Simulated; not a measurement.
A structure of SnS2 on SnS2 (SnS2 octahedral (1T); facing atoms over hollows or bridges) off equilibrium:

```
CELL_PARAMETERS angstrom
      3.66429     0.00000     0.00000
     -1.83214     3.17337     0.00000
      0.00000     0.00000    27.02000
ATOMIC_POSITIONS crystal
  S  0.66667 0.33333 0.33309
  Sn 0.00000 0.00000 0.38786
  S  0.33333 0.66667 0.44264
  S  0.66667 0.33333 0.55736
  Sn 0.00000 0.00000 0.61214
  S  0.33333 0.66667 0.66691
```

Method: PBE+D3(BJ) (plane waves to 420 eV, PAW). No spin–orbit coupling. Its k-point mesh 9×9×1, Fermi–Dirac width 0.01 eV. A dipole correction is on.

Question: What forces act on the atoms (eV/Å, in the order given)?

Answer: 
```
atom     Fx     Fy      Fz
----  -----  -----  ------
S1    0.000  0.000  -0.038
Sn2   0.000  0.000   0.034
S3    0.000  0.000   0.068
S4    0.000  0.000  -0.069
Sn5   0.000  0.000  -0.032
S6    0.000  0.000   0.037
```
